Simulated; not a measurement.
Consider a 54-atom cell of (Al,In)As started in the zinc blende structure, site fractions Al 0.630, In 0.370, short-range order -0.03 among the nearest mixed sites of the first mixed sublattice (0 is random, a negative value favours unlike neighbours), space group P1 at the end. Its start:

```yaml
crystal:
  lattice:
    - [0.00011, 8.85224, 8.85246]
    - [8.85231, 0.00028, 8.85229]
    - [8.85244, 8.85221, 0.00014]
  atoms:
    - { symbol: Al, position: [0.00068, 0.00388, 0.99634] }
    - { symbol: Al, position: [0.00119, 0.99672, 0.33439] }
    - { symbol: Al, position: [0.00446, 0.00066, 0.66531] }
    - { symbol: In, position: [0.00546, 0.32827, 0.99939] }
    - { symbol: Al, position: [0.00833, 0.32927, 0.33681] }
    - { symbol: Al, position: [0.00107, 0.33085, 0.66376] }
    - { symbol: In, position: [0.00967, 0.66547, 0.99409] }
    - { symbol: Al, position: [0.00142, 0.66370, 0.33877] }
    - { symbol: Al, position: [0.00045, 0.67103, 0.66150] }
    - { symbol: Al, position: [0.33024, 0.00166, 0.99783] }
    - { symbol: In, position: [0.33018, 0.00258, 0.33600] }
    - { symbol: Al, position: [0.33096, 0.00068, 0.66724] }
    - { symbol: Al, position: [0.33473, 0.33365, 0.00115] }
    - { symbol: Al, position: [0.32905, 0.33276, 0.33375] }
    - { symbol: In, position: [0.33333, 0.33077, 0.66742] }
    - { symbol: In, position: [0.33451, 0.66531, 0.99853] }
    - { symbol: Al, position: [0.32537, 0.66917, 0.33595] }
    - { symbol: Al, position: [0.33072, 0.67061, 0.66798] }
    - { symbol: In, position: [0.66513, 0.00936, 0.99802] }
    - { symbol: Al, position: [0.66685, 0.99992, 0.33454] }
    - { symbol: Al, position: [0.66556, 0.99858, 0.66463] }
    - { symbol: Al, position: [0.66471, 0.33079, 0.99700] }
    - { symbol: In, position: [0.66508, 0.32695, 0.33711] }
    - { symbol: In, position: [0.66712, 0.33280, 0.67145] }
    - { symbol: In, position: [0.66370, 0.66913, 0.99214] }
    - { symbol: In, position: [0.66364, 0.66881, 0.34209] }
    - { symbol: Al, position: [0.66714, 0.66755, 0.66602] }
    - { symbol: As, position: [0.08711, 0.06743, 0.08990] }
    - { symbol: As, position: [0.06903, 0.08638, 0.42182] }
    - { symbol: As, position: [0.08424, 0.08378, 0.74906] }
    - { symbol: As, position: [0.09358, 0.40576, 0.09384] }
    - { symbol: As, position: [0.08332, 0.41770, 0.41805] }
    - { symbol: As, position: [0.07307, 0.42682, 0.73916] }
    - { symbol: As, position: [0.07397, 0.76018, 0.09430] }
    - { symbol: As, position: [0.08123, 0.75093, 0.41683] }
    - { symbol: As, position: [0.08756, 0.75615, 0.73340] }
    - { symbol: As, position: [0.40525, 0.09263, 0.07532] }
    - { symbol: As, position: [0.42110, 0.08792, 0.42227] }
    - { symbol: As, position: [0.42151, 0.06854, 0.75352] }
    - { symbol: As, position: [0.42078, 0.40328, 0.08963] }
    - { symbol: As, position: [0.40526, 0.42599, 0.40732] }
    - { symbol: As, position: [0.40638, 0.42699, 0.75906] }
    - { symbol: As, position: [0.40473, 0.76005, 0.09319] }
    - { symbol: As, position: [0.40423, 0.74221, 0.42694] }
    - { symbol: As, position: [0.42187, 0.75577, 0.73581] }
    - { symbol: As, position: [0.75583, 0.08765, 0.08958] }
    - { symbol: As, position: [0.75675, 0.06671, 0.42134] }
    - { symbol: As, position: [0.76106, 0.07285, 0.73862] }
    - { symbol: As, position: [0.74573, 0.40987, 0.07771] }
    - { symbol: As, position: [0.76661, 0.41002, 0.41227] }
    - { symbol: As, position: [0.75604, 0.42225, 0.75397] }
    - { symbol: As, position: [0.75056, 0.75050, 0.08296] }
    - { symbol: As, position: [0.75626, 0.75571, 0.42253] }
    - { symbol: As, position: [0.75620, 0.75501, 0.73240] }
```

The mixing enthalpy is taken against the end members in the zinc blende type, relaxed in the same cell and mesh.

Calculation: PBE (plane waves to 420 eV, PAW). Scalar-relativistic, without spin–orbit coupling; PBE gaps are too small against experiment. Its k-point mesh 2×2×2 shifted by 0.5, 0.5, 0.5, Fermi–Dirac width 0.01 eV.

| end member | weight | volume per atom (Å³) | PBE gap (eV) |
|---|---|---|---|
| AlAs | 0.630 | 23.50 | 1.48 |
| InAs | 0.370 | 29.59 | none: bands inverted at Γ, the s-like conduction level lies below the p-like valence top (a 0.02 eV split of the p levels comes from a slight rhombohedral strain of the relaxed cell) |

Problem. Predict the alloy's volume, bond lengths, mixing enthalpy and gap.

Solution. 
```
Item                                                                                                    Value
----------------------------------------------------------  -------------------------------------------------
volume per atom                                                                                      25.56 Å³
Al–As bonds (within 1.22 times the sum of covalent radii)        2.500 Å on average, from 2.442 to 2.555 (68)
As–In bonds (within 1.22 times the sum of covalent radii)        2.644 Å on average, from 2.600 to 2.685 (40)
mixing enthalpy per site of the mixed sublattice                                                       32 meV
departure of the mean lattice parameter from Vegard's line  under 0.15 %, inside the noise of the relaxations
PBE gap over the mesh and listed points off it                                                        0.77 eV
```
